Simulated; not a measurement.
```
CELL_PARAMETERS angstrom
      4.02744     0.00000     0.00000
      0.00000     4.02744     0.00000
      2.01372    -2.01372     2.75054
ATOMIC_POSITIONS crystal
  Ag 0.00000 0.00000 0.00000
  Cl 0.50000 0.50000 0.00000
```

No spin polarisation.

Calculations: plane-wave PAW DFT at the PBE level (unnamed code 420 eV), without spin-orbit coupling. k-mesh 10×10×10 (Γ-centred); smearing 0.05 eV (Fermi–Dirac).

Task: Predict the in-plane stress and smallest direct gap.

Result: The mean in-plane stress (compression positive) comes out as -0.5 GPa and the smallest direct gap comes out as 2.86 eV.

The cells carry an imposed strain or load. Stability against distortions was not tested. The cell was made from AgCl in the rock salt structure (space group Fm-3m, No. 225) by this change: biaxial strain +1.50 %, plane normal [001], relaxed out of plane.
